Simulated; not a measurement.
**Amorphous B$_{40}$C$_{8}$H$_{12}$**

It comes from a melt-quench run on a machine-learned potential (CHGNet), relaxed afterwards by DFT. The hot cell started wider than the set density and was brought back towards it in steps. It is the lowest in DFT energy of 2 quenches. It is a model cell: composition and starting density were chosen by hand, and all elements were melted together. No dispersion term was used.

Methods: PBE, scalar-relativistic without spin-orbit coupling; r2SCAN, scalar-relativistic without spin-orbit coupling; HSE06, scalar-relativistic without spin-orbit coupling. Geometry, pressure, stress and energy are those of the PBE run. Its sampling: a 2×2×2 Γ-centred mesh; Fermi-Dirac width 0.05 eV; no spin polarisation. Other functionals are single points at the zone centre (r2SCAN at 500 eV; exact exchange cut at the cell's faces), also without spin polarisation.

```yaml
number_of_atoms_in_the_cell: 60
Density (held, not predicted): 1.80 g/cm^3
volume_per_atom: 8.31 Å³
Pressure on a 2×2×2 Γ-centred mesh: -3.82 GPa
Largest force and stress component on that mesh (the relaxation ran on one k-point at (1/4, 1/4, 1/4)): 0.22 eV/Å and 6.6 GPa
Gap on a 2×2×2 Γ-centred mesh (PBE): 0.38 eV
Gap at the zone centre (PBE, separate run with its density from that point alone): 0.36 eV
Gap at the zone centre (r2SCAN): 0.47 eV
Gap at the zone centre (HSE06): 0.97 eV
```

Bonds are counted up to B-B 2.08 Å, B-C 1.94 Å, B-H 1.42 Å, C-C 1.82 Å, C-H 1.32 Å, H-H 0.90 Å.

| Property | Value |
|---|---|
| Mean coordination of B | 5.42 (3 with 3, 7 with 4, 11 with 5, 9 with 6, 9 with 7, 1 with 8) |
| Mean coordination of C | 4.25 (6 with 4, 2 with 5) |
| Mean coordination of H | 1.08 (11 with 1, 1 with 2) |
| Mean B-B bond | 1.825 Å (spread 0.103 Å, 88 counted) |
| Mean B-C bond | 1.623 Å (spread 0.071 Å, 31 counted) |

Its density started from a set value of 1.80 g/cm³. The simulated quench (nominally 730 K/ps over its main leg) is rapid and tends to freeze in more defects than a deposited or slowly cooled glass has. A cell of this size samples the disorder only roughly. The volume was held where the preparation left it, at a PBE pressure of -3.8 GPa (tension). Stress components on the final sampling reach 6.6 GPa. On a 2×2×2 Γ-centred mesh force components of up to 0.22 eV/Å stay, since the relaxation ran on one k-point at (1/4, 1/4, 1/4).
